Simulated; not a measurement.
Base system: a 16-atom supercell of AlN in the zinc blende structure (space group F-43m, No. 216; a = 4.4032 Å) at its relaxed geometry.

Level of theory: DFT with PBE, PAW potentials and a 420 eV plane-wave cutoff, no SOC.

For the base:

| Quantity | Value |
|---|---|
| Pressure | 0.0 GPa |

Modification: one Li atom is added in an open site, starting 1.80 Å from the nearest host atom, atoms relaxed at fixed cell, starting from a slightly rattled geometry.

Task: What does the calculation give for the final site of the added atom after the change?

Result: The final site of the added atom amounts to 4 N at 1.88 Å (tetrahedral).

Task: What happens to the largest displacement of a host atom from its site in the perfect cell?

Result: The largest displacement of a host atom from its site in the perfect cell is 0.08 Å.

Task: Estimate the effect on the pressure.

Result: The pressure goes from zero to 6.4 GPa.

Other magnetic orders, which the real material may have, were not ruled out. The cell is small, so the values are those of an ordered compound at a high defect concentration; dilute-limit values will differ. A case with no gap was solved on a k-mesh chosen for an insulator, which is coarse for it. Starting moments died away, wholly or in part, for Li interstitial (started 1.80 Å from the nearest host atom); another magnetic solution may exist. The defect cell is spin-polarised and ends with 0.3 μB, a fractional moment that hangs on the mesh and smearing. This is not the structure that AlN has at room temperature and ambient pressure.
